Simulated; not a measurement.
Take a 16-atom supercell of P in the black-P type structure (space group Cmce, No. 64; a = 3.323 Å, b = 10.194 Å, c = 4.163 Å; layered, stacked along the Cartesian y axis) at its relaxed geometry as the base.

The values are results of PBE-D3(BJ), no spin-orbit coupling, earlier PAW set, not measurements.

Base values:

- Pressure = 0.0 GPa

The change: a neutral Li interstitial (started 1.93 Å from the nearest host atom), atoms relaxed at fixed cell, starting from a slightly rattled geometry.

Predict the new largest displacement of a host atom from its site in the perfect cell, pressure and final site of the added atom.

The largest displacement of a host atom from its site in the perfect cell comes out as 0.33 Å; the pressure goes from zero to 1.7 GPa; the final site of the added atom comes out as 7 P at 2.19–2.80 Å.

The cell is small, so the values are those of an ordered compound at a high defect concentration; dilute-limit values will differ. The final runs are not spin-polarised. The defect cell is not spin-polarised.
